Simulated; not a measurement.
The parent structure is Cs₂AgBiBr₆ (space group Fm-3m, No. 225; a = 11.477 Å). Axes: x, y, z lie along the cube axes.

All numbers come from PBE (PAW, no spin-orbit coupling), earlier PAW set.

Before the change:

The band gap is 1.33 eV. The hole mass comes out as 0.21 mₑ along k, 0.82 mₑ across (at X).

Modification: uniaxial strain ε_xx = −0.63 %, all other strain components held at zero; the atoms relax in the strained cell.

**Question.** Predict the new band gap.

**Answer.** The band gap drops by 0.04 eV to 1.29 eV.

**Question.** Predict the new hole mass.

**Answer.** The hole mass changes from 0.21 mₑ along k, 0.82 mₑ across (at X) to 0.20 mₑ along k, 0.76 mₑ across (at X).

**Question.** Estimate the effect on the stress.

**Answer.** The stress (xx, yy, zz, yz, xz, xy; compression positive) amounts to (0.22, 0.10, 0.10, 0.00, 0.00, 0.00) GPa.

With Bi present, leaving out spin-orbit coupling can change the band edges. Masses are band curvatures over ±0.01 Å⁻¹ around the edge. Along k means along the line from Γ to the band edge. No phonon test of stability was made.
